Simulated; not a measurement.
The reference is MgB₂ (space group P6/mmm, No. 191; a = 3.075 Å, c = 3.525 Å; relaxed with 0.1 eV smearing). Axes: x lies along a and z along c of the hexagonal cell.

Level of theory: PBE, no SOC.

For the base:

| Item | Result |
|---|---|
| Shortest interatomic distance | 177.6 pm |

It is then changed as follows: biaxial strain −1.00 %, plane normal [001], relaxed out of plane (Cartesian); in-plane vectors clamped, the third vector and the atoms free.

### Question
What happens to the out-of-plane strain?

### Answer
The out-of-plane strain comes out as +0.25 %.

### Question
Predict the new in-plane stress.

### Answer
The mean in-plane stress (compression positive) comes out as +5.0 GPa.

No phonon test of stability was made. The final runs are not spin-polarised.
